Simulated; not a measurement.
Starting geometry of a relaxation of a model of amorphous Nb18O40, as a relaxation without the moments of this run left it. It is a model cell: composition and starting density were chosen by hand, and all elements were melted together. Formal charges leave 10 electrons over.

```
Nb9O20
1.0
    9.46933     0.00000     0.00000
    0.00000     9.46933     0.00000
    0.00000     0.00000     9.46933
Nb O
18 40
Cartesian
  0.01220   8.73647   0.68435
  9.25006   2.05648   5.43909
  8.94642   2.09442   1.66960
  1.80943   4.27807   0.73352
  8.85628   5.71337   8.30422
  7.95210   5.73531   5.20298
  1.64846   7.69219   5.07232
  3.20746   1.37568   0.73441
  3.90962   4.93893   6.09080
  5.72046   1.42962   1.96091
  8.19050   8.78743   3.31313
  3.49044   7.57197   1.70049
  6.04344   0.08345   5.58457
  5.68796   3.49477   9.39263
  5.72237   6.86644   8.24905
  5.24383   4.81656   3.35445
  2.53958   1.44588   6.48980
  7.78332   5.40277   1.38199
  7.15817   6.89318   9.45722
  2.39735   5.94735   1.29893
  4.21613   0.03058   1.84566
  8.71302   1.54447   3.49177
  4.78486   6.72511   2.70583
  7.52674   1.05691   6.07071
  7.55873   4.40913   8.98075
  0.97669   4.58390   8.53588
  7.30533   7.57835   4.61838
  7.67921   0.13915   1.50865
  2.43233   9.03270   6.13628
  4.54864   1.10846   5.74687
  3.57599   3.49772   0.36330
  1.69367   2.37346   1.58166
  8.67468   7.24517   2.03208
  6.30710   0.22751   3.64943
  0.18532   8.91930   4.59901
  4.35279   7.42536   9.40978
  2.97379   1.19710   8.33560
  8.60947   3.78269   5.59403
  5.74096   5.09414   5.27317
  4.94998   5.06940   7.91404
  7.17215   2.70796   1.21361
  7.37489   6.23751   6.97942
  2.78559   6.39205   6.23218
  1.89548   8.96210   1.02826
  5.30156   2.93834   3.12829
  5.33871   1.59996   9.37438
  5.79463   4.90582   1.33154
  0.62458   1.54430   7.04161
  3.53352   4.71597   4.16554
  2.47819   7.71493   3.49430
  1.58443   2.09588   4.83333
  9.41840   1.09350   0.11068
  0.26072   6.29600   5.08960
  7.35725   5.13679   3.37930
  5.62558   8.22945   6.93537
  3.19369   3.34249   6.62965
  9.37379   4.12560   1.64085
  0.20756   7.34452   8.78351
```

These are PBE, scalar-relativistic without spin-orbit coupling (plane waves to 420 eV, PAW) values and carry that method's errors. Sampling: the zone centre alone; Fermi-Dirac width 0.01 eV; collinear spin, started from moments on atoms (at the end a net moment of 0.0 μB, with unpaired spins of both signs, a broken-symmetry state; no other order was tried). The cell is held.

Cut-offs for bonds: Nb-Nb 3.12 Å, Nb-O 2.50 Å, O-O 1.58 Å. Two cations that share two anions don't count as bonded, nor two that share one unless they lie closer than Nb-Nb 3.04 Å.

Q: What does the relaxation do?

A: The energy falls by 0 meV/atom in 8 steps, and the largest force component goes from 0.15 to 0.029 eV/Å. The run converged. Stress components of up to 1.8 GPa stay. Mean coordination at one set of cut-offs (metal atoms count anions alone where O, N, F or Cl are present): Nb 5.50 to 5.50, O 2.48 to 2.48.

Q: How do the atoms move (Å, apart from the cell's own change and a common shift)?

A: 
```csv
atom,dx,dy,dz
O30,0.02,0.07,0.03
O29,0.04,0.03,-0.04
O23,-0.04,-0.05,0.01
O56,-0.02,0.01,0.05
Nb13,-0.02,0.05,0.00
O49,0.00,-0.05,0.02
O37,0.00,-0.05,0.01
O27,0.03,-0.03,-0.02
O55,0.00,0.00,-0.04
Nb17,-0.03,0.01,0.03
O46,0.02,0.01,-0.03
O31,-0.02,-0.02,0.02
O42,0.03,-0.02,-0.01
O44,0.00,-0.02,0.03
Nb18,-0.02,0.02,-0.02
O36,0.03,0.02,0.00
O32,-0.02,-0.02,0.01
O33,0.00,0.03,0.00
O21,0.02,0.00,-0.03
O54,-0.01,-0.03,-0.01
Nb6,0.00,0.01,-0.03
Nb15,-0.01,0.01,-0.02
O20,-0.03,-0.01,-0.01
Nb10,0.01,0.00,-0.03
O53,0.02,-0.02,-0.01
O28,0.00,0.02,0.01
O45,-0.01,-0.02,-0.01
O51,0.00,0.02,0.02
O43,0.02,0.01,0.00
O57,0.01,-0.01,0.02
Nb14,0.02,0.01,-0.01
Nb4,-0.01,0.00,0.01
O41,0.01,0.00,-0.01
O35,-0.01,0.00,0.02
O40,0.02,0.00,0.01
O48,-0.01,0.00,0.01
O47,-0.01,-0.02,0.00
Nb9,-0.01,-0.02,0.00
O19,-0.01,0.00,-0.01
O25,0.00,0.00,-0.02
O34,-0.01,-0.01,0.01
O22,-0.01,0.00,0.01
Nb8,0.00,0.01,0.00
Nb3,0.01,0.00,0.01
Nb5,0.01,0.00,0.01
Nb12,-0.01,0.01,0.00
O24,0.00,0.01,0.00
Nb11,0.01,0.01,0.00
O50,0.00,0.00,0.01
Nb2,-0.01,0.01,0.00
O58,0.00,0.01,0.00
Nb7,0.00,0.00,0.01
O26,0.01,-0.01,0.00
O38,0.00,0.01,0.01
O52,0.00,-0.01,0.00
O39,-0.01,0.00,0.00
Nb16,0.00,-0.01,0.00
Nb1,0.00,0.00,0.00
```
